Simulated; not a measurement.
Start from SnS2 in the CdI2 type structure (space group P-3m1, No. 164; layered, stacked along the Cartesian z axis).

```
CELL_PARAMETERS angstrom
      3.66945     0.00000     0.00000
     -1.83473     3.17784     0.00000
      0.00000     0.00000     5.80763
ATOMIC_POSITIONS crystal
  Sn 0.00000 0.00000 0.00000
  S  0.33333 0.66667 0.25455
  S  0.66667 0.33333 0.74545
```

Cartesian axes are those of the cell as printed.

Calculations: PBE-D3(BJ), PAW, 420 eV (no spin-orbit coupling), earlier PAW set.

Perturbation: the cell is stretched by 2.74 % along y with no lateral relaxation; the atoms relax in the strained cell.

Predict the stress tensor and what it implies for the stiffness.

Stress of the strained cell less that of the base (GPa, compression positive):
```
  -0.79    0.00    0.00
   0.00   -3.16    0.00
   0.00    0.00   -0.32
```

Then −Δσ_ii/ε with ε = 0.0274 gives secant stiffness values (nonlinear terms included at this strain): C22 ≈ 115 GPa, C12 ≈ 29 GPa and C23 ≈ 12 GPa.

As a check, the harmonic strain energy −½ V₀ Δσ:ε is 6.1 meV/atom; the computed energy rise is 6.3 meV/atom.

Stability against distortions was not tested.
